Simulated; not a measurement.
The starting structures come from a database of crystals and need not be the phases stable at ambient conditions.

By PBEsol, the system below comes out a metal.

The ballistic (Sharvin) conductance counts the channels at the Fermi level: G/A = (e²/h) × channels of both spins per area.

Data:

```yaml
crystal:
  lattice:
    - [3.14226, 0.00000, 0.00000]
    - [0.00000, 3.14226, 0.00000]
    - [0.00000, 0.00000, 3.14226]
  atoms:
    - { symbol: Sc, position: [0.50000, 0.50000, 0.50000] }
    - { symbol: Co, position: [0.00000, 0.00000, 0.00000] }
```

The cell is taken as given; by PBEsol it stands under a pressure of -7.8 GPa.

Signs of the converged moments (0: under 0.4 μB), in the order of the atoms: 0 0.

The current flows along the normal of the first two printed cell vectors, the (001) plane of the conventional cell. No spin-orbit coupling; the value is a mean over 0.1 eV about the Fermi level. The run is spin-polarised; it started from opposite moments on Sc and Co and ended nearly non-magnetic, with 0.06 μB per cell. Other magnetic starts were not compared.

Task: Estimate the ballistic conductance per area that PBEsol run with an electronic-structure code returns for this system.

Result: 0.45 × 10¹⁵ S/m² for both spins.
